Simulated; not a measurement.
Input and output of a self-consistent single point for the (110) slab of HfO2 (cut from a parent of space group no. 225; 24 atoms in the cell) (unnamed code).

Level of theory: PBE, PAW files (plane waves; the unnamed code).

Input:

Unnamed-code input:
```yaml
# HfO2
crystal:
  lattice:
    - [4.981838, 0.000000, 0.000000]
    - [0.000000, 7.045384, 0.000000]
    - [0.000000, 0.000000, 13.337388]
  atoms:
    - { symbol: Hf, position: [0.000000, 0.803571, 0.433300] }
    - { symbol: Hf, position: [0.500000, 0.553571, 0.299909] }
    - { symbol: Hf, position: [0.500000, 0.053571, 0.299909] }
    - { symbol: Hf, position: [0.000000, 0.303571, 0.433300] }
    - { symbol: Hf, position: [0.000000, 0.303571, 0.700091] }
    - { symbol: Hf, position: [0.500000, 0.053571, 0.566692] }
    - { symbol: Hf, position: [0.500000, 0.553571, 0.566692] }
    - { symbol: Hf, position: [0.000000, 0.803571, 0.700091] }
    - { symbol: O, position: [0.250000, 0.803571, 0.299909] }
    - { symbol: O, position: [0.250000, 0.053571, 0.433300] }
    - { symbol: O, position: [0.750000, 0.053571, 0.433300] }
    - { symbol: O, position: [0.750000, 0.803571, 0.299909] }
    - { symbol: O, position: [0.750000, 0.553571, 0.433300] }
    - { symbol: O, position: [0.750000, 0.303571, 0.299909] }
    - { symbol: O, position: [0.250000, 0.303571, 0.299909] }
    - { symbol: O, position: [0.250000, 0.553571, 0.433300] }
    - { symbol: O, position: [0.250000, 0.303571, 0.566692] }
    - { symbol: O, position: [0.250000, 0.553571, 0.700091] }
    - { symbol: O, position: [0.750000, 0.553571, 0.700091] }
    - { symbol: O, position: [0.750000, 0.303571, 0.566692] }
    - { symbol: O, position: [0.750000, 0.053571, 0.700091] }
    - { symbol: O, position: [0.750000, 0.803571, 0.566692] }
    - { symbol: O, position: [0.250000, 0.803571, 0.566692] }
    - { symbol: O, position: [0.250000, 0.053571, 0.700091] }
kpoints:
  mp_grid:
    grid: [3, 2, 1]
hamiltonian:
  xc: pbe
  pseudopotentials:
    paw: { folder: ./paw }
    kind: paw
scf:
  occupations:
    method: methfessel_paxton
    width: 0.05 eV
output:
  forces: true
  eigenvalues: true
  stress: true
```

The program printed (abridged):

```
SCF iter   1: F=—  HF=-134929.694348 eV  |F-HF|=—  |Δ(HF+E_count)|=         —  Δρ=1.61e-1  dr2=1.39e2  ethr=3.10e-3  ⟨swp⟩=5.0  Hψ=2411  notcnv=0  defer=11
all-band conjugate gradients solve this SCF's bands
preconditioner: auto → Resta (q_TF=auto, 2.539 Å⁻¹)
SCF iter   2: F=—  HF=-134891.113332 eV  |F-HF|=—  |Δ(HF+E_count)|=    3.86e1  S|Δr|=    0.00e0  Δρ=5.63e-2  dr2=6.82e0  ethr=3.10e-3  ⟨swp⟩=4.0  Hψ=1740  notcnv=0  defer=102
   [... lines left out ...]
SCF iter  10: F=—  HF=-134889.341365 eV  |F-HF|=—  |Δ(HF+E_count)|=   9.81e-5  S|Δr|=    0.00e0  Δρ=1.94e-5  dr2=2.26e-6  ethr=1.55e-8  ⟨swp⟩=2.0  Hψ=1125  notcnv=0  defer=108
SCF iter  11: F=—  HF=-134889.341366 eV  |F-HF|=—  |Δ(HF+E_count)|=   1.55e-6  S|Δr|=    0.00e0  Δρ=1.07e-5  dr2=5.21e-7  ethr=7.45e-10  ⟨swp⟩=2.2  Hψ=1235  notcnv=0  defer=108
SCF iter  12: F=-134889.341366 eV  HF=-134889.341366 eV  |F-HF|=7.28e-9  |Δ(HF+E_count)|=   1.48e-7  S|Δr|=    0.00e0  Δρ=3.58e-6  dr2=5.50e-8  ethr=3.29e-11  ⟨swp⟩=15.5  Hψ=5373  notcnv=0
SCF 1 converged in 12 iterations: F = -134889.341366 eV  dr2 = 5.50e-8
Stability not checked (fill_not_monotonic)
Free energy (F): -134889.341366 eV
Internal energy: -134889.341366 eV  (E = F + TS)
E sigma→0 (E₀):  -134889.341366 eV
Fermi energy:    7.822741 eV
--- Forces (eV/Å), atoms counted from 1 ---
  atom   1  Hf    -0.00000000     0.00000000    -1.87561216
  atom   2  Hf    -0.00000000    -0.00000000     3.67436610
  atom   3  Hf    -0.00000000     0.00000000     3.67436610
  atom   4  Hf    -0.00000000     0.00000000    -1.87561216
  atom   5  Hf     0.00000000    -0.00000000    -3.67436610
   [... lines left out ...]
  atom  24  O     -0.77919773     0.00000000     1.41207933
--- Stress (GPa, compression-positive) ---
        7.254942      -0.000000       0.000000
       -0.000000      -4.208610       0.000000
        0.000000       0.000000       0.314404
  P = ⅓ Tr σ = 1.1202 GPa (11.202 kbar)
  The stress holds the Pulay correction. Without it, at fixed plane waves, as pw.x and ABINIT print it: P = 0.7980 GPa
```

The run converged in 12 iterations. For comparison: a first run was changed to give this one (vacuum of 8 angstrom (first run: 12 Å); efield.axis: 3 → default; efield.dipole_correction: true → default), and from it to this one the free energy stays essentially unchanged (within 1 meV/atom), the largest force hardly changes (3.676 to 3.674 eV/Å) and the gap on the mesh goes from 1.548 to 1.387 eV.

The starting cell comes from a database of computed structures (which also holds hypothetical and non-ambient phases and stackings), without a prior relaxation at this level. The slab is cut from that crystal, and its faces are unrelaxed. Its lattice was rescaled in the plane by a random factor within 2.5 % of one. Spin-orbit coupling is off. Spin polarisation is off, though cut faces can carry moments; a gap of a slab can lie between surface states. Forces in this geometry exceed 1 eV/Å.
